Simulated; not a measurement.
Starting geometry of a relaxation of a model of amorphous silicon (Si$_{48}$), as a machine-learned potential (CHGNet) and a short ab initio anneal left it, thermal displacements included (the thermostat lags, so the frame can be far hotter than the set 300 K). It is a model cell: composition and starting density were chosen by hand, and all elements were melted together.

```xyz
48
Lattice="9.7732 0.0000 0.0000 0.0000 9.7732 0.0000 0.0000 0.0000 9.7732" Properties=species:S:1:pos:R:3 pbc="T T T"
Si     8.0506     2.7333     4.1878
Si     0.8453     0.1548     7.7420
Si     4.6833     1.0070     6.0378
Si     0.9693     7.7915     9.0001
Si     2.9613     5.5802     7.9442
Si     3.2888     4.4030     2.1783
Si     2.0634     4.5380     4.6107
Si     9.1564     6.0943     8.5547
Si     9.5212     4.2810     7.3858
Si     2.2779     1.9020     7.9078
Si     8.2413     1.0483     7.6038
Si     6.3759     3.5353     1.8690
Si     4.3301     3.7589     0.1202
Si     7.5960     0.8631     5.4759
Si     5.2956     7.7906     5.7555
Si     9.6913     2.4255     2.7149
Si     5.6562     9.5951     4.2978
Si     7.9071     7.0090     1.7010
Si     8.1106     2.1610     1.0345
Si     4.4843     2.5091     3.0548
Si     3.4443     7.5361     9.0752
Si     1.8830     8.3534     2.8210
Si     3.7544     8.2474     1.3767
Si     4.5832     8.9346     7.5515
Si     7.7025     9.0338     2.8031
Si     2.7446     2.1847     5.3114
Si     0.2601     6.3415     2.7983
Si     0.1809     9.5284     5.3472
Si     7.0865     6.9796     9.2995
Si     7.8433     3.1569     8.6577
Si     6.6478     9.2992     8.7253
Si     1.5600     0.8016     3.6002
Si     1.3006     6.1088     6.1245
Si     7.7090     4.2045     5.9023
Si     9.3775     7.1244     5.1360
Si     1.7134     4.0007     9.1154
Si     0.1432     8.5675     1.2482
Si     1.0494     4.4954     1.6583
Si     6.7781     0.4129     0.9385
Si     3.3105     6.9250     4.7272
Si     5.9962     4.7254     8.5326
Si     6.6727     5.4703     3.1892
Si     4.5707     6.3860     2.6681
Si     4.3152     1.4955     8.8361
Si     5.8331     2.7590     7.1400
Si     4.4428     4.8692     6.4291
Si     4.5401     1.0417     1.2291
Si     7.1033     6.4165     5.7166
```

Computed with PBE, scalar-relativistic without spin-orbit coupling (plane waves to 420 eV, PAW). Sampling: one k-point at (1/4, 1/4, 1/4); Fermi-Dirac width 0.05 eV; no spin polarisation. The cell may change its volume, not its shape.

Neighbours within Si-Si 2.72 Å count as bonded.

Task: What does the relaxation do?

Result: The energy falls by 162 meV/atom in 25 steps, and the largest force component goes from 2.04 to 0.028 eV/Å. The calculation finished and met its thresholds. The volume changes by +2.5 %, to 956.4 Å³ (the energy change holds a step of up to some meV/atom where a fresh plane-wave basis is taken at the new cell). Stress components of up to 1.7 GPa stay. Mean coordination at one set of cut-offs (metal atoms count anions alone where O, N, F or Cl are present): Si 4.04 to 4.08. A later run seeded with moments lost them.

Task: How do the atoms move (Å, apart from the cell's own change and a common shift)?

Result: 
```csv
atom,dx,dy,dz
Si9,1.19,-0.22,-0.94
Si36,-0.94,0.49,0.38
Si10,-0.77,0.66,0.29
Si40,0.43,-0.79,0.42
Si26,0.32,-0.39,-0.69
Si44,-0.55,0.64,0.12
Si12,0.13,-0.07,0.81
Si22,-0.29,0.33,-0.67
Si34,0.68,-0.24,0.26
Si5,-0.14,-0.19,0.69
Si48,0.55,-0.34,-0.26
Si30,-0.44,-0.08,-0.53
Si37,-0.47,0.25,-0.43
Si15,0.41,-0.49,0.22
Si45,-0.56,-0.31,0.03
Si46,-0.03,-0.22,0.59
Si17,0.13,-0.55,0.10
Si7,0.39,-0.41,0.03
Si19,-0.17,0.50,-0.17
Si33,0.39,0.23,0.31
Si2,-0.38,0.28,-0.16
Si4,0.02,0.35,-0.35
Si14,0.08,-0.35,-0.33
Si38,0.00,0.05,0.45
Si3,-0.10,-0.42,-0.10
Si11,-0.31,-0.27,-0.11
Si13,0.05,0.42,0.01
Si27,0.12,0.39,-0.03
Si29,0.37,-0.14,0.10
Si8,0.23,0.07,-0.29
Si41,0.15,0.32,0.14
Si35,0.33,0.05,-0.10
Si24,0.21,-0.27,0.09
Si31,0.14,-0.28,0.07
Si43,-0.14,0.15,0.25
Si32,-0.31,-0.03,-0.04
Si20,-0.13,-0.01,-0.27
Si25,-0.17,0.20,-0.06
Si47,-0.10,-0.20,-0.15
Si42,-0.05,0.25,0.08
Si18,0.05,0.07,0.23
Si21,-0.21,0.11,-0.01
Si39,-0.03,0.22,-0.03
Si6,0.08,0.14,0.02
Si23,0.00,0.11,0.10
Si1,-0.05,-0.10,0.07
Si16,-0.03,0.08,-0.09
Si28,-0.10,-0.02,-0.04
```
